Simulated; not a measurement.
# monolayer 1H WS2: the defect Ag_S

These are PBE, PAW (plane waves to 420 eV) values and carry that method's errors. Set-up: 48-site cell; 3×3×1 Γ-centred k-points; start: the S site; no spin–orbit coupling; only the neutral state was run, from a starting moment of 1 μB.

Neighbours after relaxation, in Å: of the Ag atom: W 2.81, W 2.82, W 2.85.

```csv
charge,moment (μB),largest move off a lattice site (Å)
0,1.0,0.53
```

All states together cost about 3 core-hours (a rough figure).
